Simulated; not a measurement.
Consider this model of amorphous In$_{9}$Ga$_{9}$Zn$_{9}$O$_{34}$H$_{2}$. The frame is taken from the quench, at a set temperature of 300 K (mean kinetic temperature of the stretch 385 K), run with the CHGNet potential and a short-range wall. O atoms were pushed apart under 1.9 Å during the dynamics, to hinder bonds among them. The volume is set by the preparation, not predicted. It is a model cell: composition and starting density were chosen by hand, and all elements were melted together. Formal charges leave 6 electrons over. The stretch lasted under a few ps.

```
CELL_PARAMETERS angstrom
      9.20045     0.00000     0.00000
      0.00000     9.20045     0.00000
      0.00000     0.00000     9.20045
ATOMIC_POSITIONS crystal
  In 0.31135 0.09888 0.13979
  In 0.17345 0.69905 0.52444
  In 0.20273 0.74919 0.18099
  In 0.21623 0.00478 0.81827
  In 0.78268 0.76251 0.36042
  In 0.02975 0.28338 0.67253
  In 0.04113 0.01130 0.25678
  In 0.94371 0.60548 0.02551
  In 0.58109 0.75091 0.71498
  Ga 0.98957 0.27701 0.02266
  Ga 0.65507 0.39394 0.55870
  Ga 0.27242 0.65213 0.85638
  Ga 0.56763 0.73407 0.06683
  Ga 0.34838 0.30065 0.85913
  Ga 0.44903 0.90353 0.39818
  Ga 0.20084 0.40331 0.22055
  Ga 0.91287 0.62365 0.70181
  Ga 0.60769 0.42379 0.17064
  Zn 0.70606 0.38709 0.87717
  Zn 0.56913 0.09111 0.75775
  Zn 0.87058 0.96094 0.89615
  Zn 0.88630 0.96187 0.58857
  Zn 0.67354 0.12047 0.44400
  Zn 0.90235 0.36808 0.35040
  Zn 0.69555 0.09022 0.14010
  Zn 0.42744 0.56983 0.37458
  Zn 0.33552 0.23405 0.50398
  O  0.17144 0.57995 0.01969
  O  0.40559 0.10520 0.92935
  O  0.72741 0.57327 0.66567
  O  0.41217 0.44169 0.18974
  O  0.69103 0.44973 0.34185
  O  0.97815 0.42156 0.16680
  O  0.69394 0.89602 0.03359
  O  0.52228 0.04536 0.26448
  O  0.60367 0.29088 0.72385
  O  0.21325 0.22798 0.34820
  O  0.94295 0.77967 0.19403
  O  0.19782 0.28963 0.02433
  O  0.24783 0.20202 0.70592
  O  0.19071 0.55950 0.33865
  O  0.82271 0.99768 0.38947
  O  0.35927 0.48416 0.78913
  O  0.45609 0.43917 0.53953
  O  0.90902 0.10157 0.07376
  O  0.71753 0.93531 0.74298
  O  0.83853 0.27812 0.53221
  O  0.45707 0.74667 0.23303
  O  0.92353 0.74033 0.85936
  O  0.46706 0.73624 0.52140
  O  0.44453 0.75628 0.90780
  O  0.92704 0.40253 0.87660
  O  0.07840 0.52179 0.64744
  O  0.69463 0.57575 0.04381
  O  0.97687 0.06013 0.74901
  O  0.66899 0.27938 0.04911
  O  0.48670 0.06897 0.54284
  O  0.95355 0.76475 0.53559
  O  0.17773 0.93454 0.04664
  O  0.24433 0.87469 0.38986
  O  0.21809 0.79908 0.73132
  H  0.40163 0.48118 0.63378
  H  0.76708 0.84875 0.10649
```

Level of theory: PBE, scalar-relativistic without spin-orbit coupling (plane waves to 420 eV, PAW). Sampling: the zone centre alone; Fermi-Dirac width 0.02 eV; no spin polarisation.

**Question.** What static pressure (without the ions' kinetic part) does the frame have on this sampling and cutoff?

**Answer.** 6.74 GPa

**Question.** Give the DFT forces beside those of the CHGNet potential, and the mean absolute difference of the components.

**Answer.** 
```json
[
 {"atom": "In1", "Fx": "0.97", "Fy": "0.40", "Fz": "1.31", "Fx CHGNet": "0.68", "Fy CHGNet": "0.32", "Fz CHGNet": "1.00"},
 {"atom": "In2", "Fx": "0.02", "Fy": "0.48", "Fz": "0.51", "Fx CHGNet": "-0.17", "Fy CHGNet": "0.14", "Fz CHGNet": "0.22"},
 {"atom": "In3", "Fx": "0.71", "Fy": "-0.40", "Fz": "0.56", "Fx CHGNet": "0.28", "Fy CHGNet": "-0.37", "Fz CHGNet": "0.56"},
 {"atom": "In4", "Fx": "-0.66", "Fy": "-1.33", "Fz": "0.17", "Fx CHGNet": "-0.58", "Fy CHGNet": "-0.73", "Fz CHGNet": "0.26"},
 {"atom": "In5", "Fx": "-0.76", "Fy": "-1.17", "Fz": "0.33", "Fx CHGNet": "0.11", "Fy CHGNet": "-0.52", "Fz CHGNet": "0.23"},
 {"atom": "In6", "Fx": "-0.62", "Fy": "1.08", "Fz": "0.14", "Fx CHGNet": "-0.56", "Fy CHGNet": "0.67", "Fz CHGNet": "0.16"},
 {"atom": "In7", "Fx": "-1.04", "Fy": "0.34", "Fz": "0.85", "Fx CHGNet": "-0.79", "Fy CHGNet": "-0.19", "Fz CHGNet": "0.35"},
 {"atom": "In8", "Fx": "-1.22", "Fy": "0.03", "Fz": "1.42", "Fx CHGNet": "-1.00", "Fy CHGNet": "-0.11", "Fz CHGNet": "1.17"},
 {"atom": "In9", "Fx": "0.03", "Fy": "-0.01", "Fz": "-0.17", "Fx CHGNet": "0.18", "Fy CHGNet": "0.12", "Fz CHGNet": "-0.05"},
 {"atom": "Ga10", "Fx": "-0.21", "Fy": "-0.43", "Fz": "-0.38", "Fx CHGNet": "-0.18", "Fy CHGNet": "-0.39", "Fz CHGNet": "-0.37"},
 {"atom": "Ga11", "Fx": "0.98", "Fy": "1.17", "Fz": "-0.48", "Fx CHGNet": "1.00", "Fy CHGNet": "0.86", "Fz CHGNet": "-0.44"},
 {"atom": "Ga12", "Fx": "-0.08", "Fy": "-0.68", "Fz": "0.48", "Fx CHGNet": "0.03", "Fy CHGNet": "-0.63", "Fz CHGNet": "0.46"},
 {"atom": "Ga13", "Fx": "-0.52", "Fy": "-0.06", "Fz": "0.04", "Fx CHGNet": "-0.68", "Fy CHGNet": "-0.36", "Fz CHGNet": "-0.19"},
 {"atom": "Ga14", "Fx": "-0.09", "Fy": "0.05", "Fz": "0.56", "Fx CHGNet": "-0.05", "Fy CHGNet": "0.33", "Fz CHGNet": "0.92"},
 {"atom": "Ga15", "Fx": "-0.07", "Fy": "-0.35", "Fz": "0.36", "Fx CHGNet": "0.10", "Fy CHGNet": "0.31", "Fz CHGNet": "0.26"},
 {"atom": "Ga16", "Fx": "1.22", "Fy": "-1.17", "Fz": "-0.95", "Fx CHGNet": "0.86", "Fy CHGNet": "-1.08", "Fz CHGNet": "-1.00"},
 {"atom": "Ga17", "Fx": "1.31", "Fy": "0.76", "Fz": "-1.38", "Fx CHGNet": "1.08", "Fy CHGNet": "0.60", "Fz CHGNet": "-1.10"},
 {"atom": "Ga18", "Fx": "-0.30", "Fy": "-0.06", "Fz": "-1.40", "Fx CHGNet": "-0.34", "Fy CHGNet": "-0.23", "Fz CHGNet": "-1.33"},
 {"atom": "Zn19", "Fx": "0.33", "Fy": "0.49", "Fz": "-0.36", "Fx CHGNet": "0.24", "Fy CHGNet": "0.51", "Fz CHGNet": "-0.31"},
 {"atom": "Zn20", "Fx": "-0.10", "Fy": "-0.72", "Fz": "-0.26", "Fx CHGNet": "0.07", "Fy CHGNet": "-0.72", "Fz CHGNet": "-0.21"},
 {"atom": "Zn21", "Fx": "-0.15", "Fy": "-0.91", "Fz": "0.66", "Fx CHGNet": "-0.14", "Fy CHGNet": "-0.82", "Fz CHGNet": "0.68"},
 {"atom": "Zn22", "Fx": "0.17", "Fy": "-0.25", "Fz": "0.42", "Fx CHGNet": "0.02", "Fy CHGNet": "-0.30", "Fz CHGNet": "0.18"},
 {"atom": "Zn23", "Fx": "-1.11", "Fy": "0.47", "Fz": "0.25", "Fx CHGNet": "-1.25", "Fy CHGNet": "0.38", "Fz CHGNet": "0.26"},
 {"atom": "Zn24", "Fx": "-0.84", "Fy": "0.10", "Fz": "0.45", "Fx CHGNet": "-0.47", "Fy CHGNet": "0.00", "Fz CHGNet": "0.37"},
 {"atom": "Zn25", "Fx": "-0.47", "Fy": "0.22", "Fz": "-0.15", "Fx CHGNet": "-0.46", "Fy CHGNet": "0.30", "Fz CHGNet": "-0.03"},
 {"atom": "Zn26", "Fx": "0.35", "Fy": "0.39", "Fz": "-0.64", "Fx CHGNet": "0.11", "Fy CHGNet": "0.20", "Fz CHGNet": "-0.73"},
 {"atom": "Zn27", "Fx": "1.31", "Fy": "-0.32", "Fz": "0.97", "Fx CHGNet": "1.41", "Fy CHGNet": "-0.24", "Fz CHGNet": "0.93"},
 {"atom": "O28", "Fx": "0.77", "Fy": "1.31", "Fz": "0.17", "Fx CHGNet": "0.70", "Fy CHGNet": "1.15", "Fz CHGNet": "-0.05"},
 {"atom": "O29", "Fx": "0.85", "Fy": "0.74", "Fz": "-1.10", "Fx CHGNet": "0.51", "Fy CHGNet": "0.20", "Fz CHGNet": "-1.10"},
 {"atom": "O30", "Fx": "-1.54", "Fy": "-1.02", "Fz": "-0.03", "Fx CHGNet": "-1.26", "Fy CHGNet": "-0.91", "Fz CHGNet": "-0.23"},
 {"atom": "O31", "Fx": "-0.54", "Fy": "-0.19", "Fz": "0.24", "Fx CHGNet": "-0.61", "Fy CHGNet": "-0.12", "Fz CHGNet": "0.31"},
 {"atom": "O32", "Fx": "0.99", "Fy": "-0.47", "Fz": "2.25", "Fx CHGNet": "0.77", "Fy CHGNet": "-0.03", "Fz CHGNet": "2.29"},
 {"atom": "O33", "Fx": "0.37", "Fy": "-0.66", "Fz": "1.57", "Fx CHGNet": "0.34", "Fy CHGNet": "-0.53", "Fz CHGNet": "1.13"},
 {"atom": "O34", "Fx": "1.32", "Fy": "-0.92", "Fz": "1.68", "Fx CHGNet": "0.91", "Fy CHGNet": "-0.79", "Fz CHGNet": "1.48"},
 {"atom": "O35", "Fx": "-0.09", "Fy": "0.65", "Fz": "-0.76", "Fx CHGNet": "-0.13", "Fy CHGNet": "0.28", "Fz CHGNet": "-0.60"},
 {"atom": "O36", "Fx": "-0.16", "Fy": "-0.19", "Fz": "1.31", "Fx CHGNet": "-0.02", "Fy CHGNet": "-0.05", "Fz CHGNet": "0.70"},
 {"atom": "O37", "Fx": "-0.47", "Fy": "1.31", "Fz": "-1.66", "Fx CHGNet": "-0.53", "Fy CHGNet": "0.83", "Fz CHGNet": "-1.59"},
 {"atom": "O38", "Fx": "1.19", "Fy": "-0.32", "Fz": "-0.81", "Fx CHGNet": "0.70", "Fy CHGNet": "0.02", "Fz CHGNet": "-0.28"},
 {"atom": "O39", "Fx": "0.21", "Fy": "-0.51", "Fz": "0.14", "Fx CHGNet": "0.23", "Fy CHGNet": "-0.57", "Fz CHGNet": "0.15"},
 {"atom": "O40", "Fx": "-0.04", "Fy": "0.53", "Fz": "-0.59", "Fx CHGNet": "-0.12", "Fy CHGNet": "0.61", "Fz CHGNet": "-0.59"},
 {"atom": "O41", "Fx": "0.18", "Fy": "1.61", "Fz": "0.50", "Fx CHGNet": "0.18", "Fy CHGNet": "1.35", "Fz CHGNet": "0.56"},
 {"atom": "O42", "Fx": "0.57", "Fy": "0.42", "Fz": "-0.52", "Fx CHGNet": "0.79", "Fy CHGNet": "-0.33", "Fz CHGNet": "-0.58"},
 {"atom": "O43", "Fx": "0.34", "Fy": "0.44", "Fz": "-0.19", "Fx CHGNet": "0.25", "Fy CHGNet": "0.32", "Fz CHGNet": "-0.25"},
 {"atom": "O44", "Fx": "-1.73", "Fy": "-0.19", "Fz": "-0.33", "Fx CHGNet": "-1.33", "Fy CHGNet": "-0.26", "Fz CHGNet": "-0.39"},
 {"atom": "O45", "Fx": "-0.49", "Fy": "-0.07", "Fz": "-0.68", "Fx CHGNet": "0.19", "Fy CHGNet": "-0.21", "Fz CHGNet": "-0.21"},
 {"atom": "O46", "Fx": "-1.13", "Fy": "0.10", "Fz": "-0.80", "Fx CHGNet": "-1.10", "Fy CHGNet": "0.02", "Fz CHGNet": "-0.73"},
 {"atom": "O47", "Fx": "-0.03", "Fy": "0.38", "Fz": "-0.78", "Fx CHGNet": "-0.18", "Fy CHGNet": "0.42", "Fz CHGNet": "-0.22"},
 {"atom": "O48", "Fx": "-0.93", "Fy": "0.00", "Fz": "-0.49", "Fx CHGNet": "-0.27", "Fy CHGNet": "0.10", "Fz CHGNet": "-0.26"},
 {"atom": "O49", "Fx": "-0.25", "Fy": "1.23", "Fz": "-0.34", "Fx CHGNet": "-0.01", "Fy CHGNet": "1.21", "Fz CHGNet": "-0.43"},
 {"atom": "O50", "Fx": "-0.25", "Fy": "0.27", "Fz": "0.37", "Fx CHGNet": "0.12", "Fy CHGNet": "0.15", "Fz CHGNet": "0.21"},
 {"atom": "O51", "Fx": "0.69", "Fy": "-0.04", "Fz": "-0.30", "Fx CHGNet": "0.39", "Fy CHGNet": "0.03", "Fz CHGNet": "-0.04"},
 {"atom": "O52", "Fx": "-0.40", "Fy": "-0.50", "Fz": "-0.42", "Fx CHGNet": "-0.28", "Fy CHGNet": "-0.53", "Fz CHGNet": "-0.60"},
 {"atom": "O53", "Fx": "0.07", "Fy": "-0.46", "Fz": "-0.02", "Fx CHGNet": "-0.18", "Fy CHGNet": "-0.73", "Fz CHGNet": "0.00"},
 {"atom": "O54", "Fx": "-0.37", "Fy": "-0.38", "Fz": "-0.11", "Fx CHGNet": "-0.40", "Fy CHGNet": "-0.14", "Fz CHGNet": "-0.01"},
 {"atom": "O55", "Fx": "1.76", "Fy": "0.69", "Fz": "-0.13", "Fx CHGNet": "1.72", "Fy CHGNet": "1.19", "Fz CHGNet": "-0.22"},
 {"atom": "O56", "Fx": "-0.32", "Fy": "-0.64", "Fz": "0.69", "Fx CHGNet": "-0.21", "Fy CHGNet": "-0.52", "Fz CHGNet": "0.58"},
 {"atom": "O57", "Fx": "0.09", "Fy": "0.01", "Fz": "0.12", "Fx CHGNet": "-0.20", "Fy CHGNet": "-0.10", "Fz CHGNet": "0.19"},
 {"atom": "O58", "Fx": "-0.44", "Fy": "-0.20", "Fz": "0.66", "Fx CHGNet": "-0.41", "Fy CHGNet": "-0.35", "Fz CHGNet": "0.34"},
 {"atom": "O59", "Fx": "0.44", "Fy": "-0.21", "Fz": "-1.19", "Fx CHGNet": "0.07", "Fy CHGNet": "0.09", "Fz CHGNet": "-0.61"},
 {"atom": "O60", "Fx": "-0.48", "Fy": "-0.28", "Fz": "-0.37", "Fx CHGNet": "-0.55", "Fy CHGNet": "0.24", "Fz CHGNet": "-0.49"},
 {"atom": "O61", "Fx": "0.02", "Fy": "-0.38", "Fz": "-0.35", "Fx CHGNet": "0.00", "Fy CHGNet": "-0.21", "Fz CHGNet": "-0.16"},
 {"atom": "H62", "Fx": "0.84", "Fy": "-0.96", "Fz": "-0.01", "Fx CHGNet": "0.58", "Fy CHGNet": "-0.67", "Fz CHGNet": "0.23"},
 {"atom": "H63", "Fx": "-0.21", "Fy": "0.82", "Fz": "-1.00", "Fx CHGNet": "-0.15", "Fy CHGNet": "0.81", "Fz CHGNet": "-0.77"}
]
```
(forces in eV/Å)
Mean absolute difference 0.189 eV/Å against an r.m.s. DFT component of 0.72 eV/Å.
